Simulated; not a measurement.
# Si₃Ru₂ (Pbcn, No. 60)

Calculation: r²SCAN+rVV10 (plane waves, PAW).

Settings: plane-wave cutoff 500 eV, 4×6×8 k mesh (along the axes of the cell as run), Fermi–Dirac smearing 0.05 eV, no spin polarisation, scalar-relativistic PAW data made under PBE.

Cell (relaxed at this level):

```cif
data_Ru16Si24
_chemical_formula_sum 'Si24 Ru16'
_space_group_name_H-M_alt 'Pbcn'
_space_group_IT_number 60
_space_group_name_Hall '-P 2n 2ab'
_cell_length_a 11.05799
_cell_length_b 8.93600
_cell_length_c 5.52631
_cell_angle_alpha 90.000
_cell_angle_beta 90.000
_cell_angle_gamma 90.000
loop_
_space_group_symop_operation_xyz
  'x, y, z'
  '-x, -y, -z'
  '-x+1/2, -y+1/2, z+1/2'
  'x+1/2, y+1/2, -z+1/2'
  'x+1/2, -y+1/2, -z'
  '-x+1/2, y+1/2, z'
  '-x, y, -z+1/2'
  'x, -y, z+1/2'
loop_
_atom_site_label
_atom_site_type_symbol
_atom_site_symmetry_multiplicity
_atom_site_Wyckoff_symbol
_atom_site_fract_x
_atom_site_fract_y
_atom_site_fract_z
_atom_site_occupancy
Si1 Si 8 d 0.13209 0.39611 0.10424 1
Si2 Si 8 d 0.17965 0.06288 0.91324 1
Si3 Si 8 d 0.42614 0.29402 0.05759 1
Ru1 Ru 4 c 0.00000 0.57603 0.25000 1
Ru2 Ru 4 c 0.00000 0.04003 0.25000 1
Ru3 Ru 8 d 0.24568 0.18767 0.26320 1
```

For Si₃Ru₂ (Pbcn, No. 60), the band gap is 0.67 eV (on the SCF k mesh).

Note: the relaxation could not lower the start's symmetry, so the cell can be a saddle point above a distorted one.

Spin–orbit coupling is not included.
